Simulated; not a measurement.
The starting structures come from a database of crystals and need not be the phases stable at ambient conditions.

Data:

```yaml
crystal:
  lattice:
    - [0.00000, 1.94174, 1.96511]
    - [1.49844, 0.00000, 1.96511]
    - [1.49844, 1.94174, 0.00000]
  atoms:
    - { symbol: Fe, position: [0.00000, 0.00000, 0.00000] }
```

Space group of this cell: Fmmm. The cell is taken as given; by PBEsol its mean pressure is -9.9 GPa.

Signs of the converged moments (0: under 0.4 μB), in the order of the atoms: +.

All runs by the program, plane waves and PAW, couplings at constrained moments in the imposed ferromagnetic order; the base is PBEsol.

J is given for unit vectors with both (i,j) and (j,i) in the sum; positive is ferromagnetic.

```csv
run,"moment of Fe1 (μB, in a sphere of 0.41 times the shortest bond)",J to Fe1 at 2.45 Å in the base (meV),mean-field T (K),Tyablikov T (K)
base,2.23,13.7,980,630
LDA in place of PBEsol,[?],[?],980,[?]
lattice scaled by 0.98,2.11,17.3,1100,680
```

**Question.** Some entries are withheld; supply them.

**Answer.** 
- LDA in place of PBEsol, moment of Fe1 (μB, in a sphere of 0.41 times the shortest bond): 2.17
- LDA in place of PBEsol, J to Fe1 at 2.45 Å in the base (meV): 15.7
- LDA in place of PBEsol, Tyablikov T (K): 600
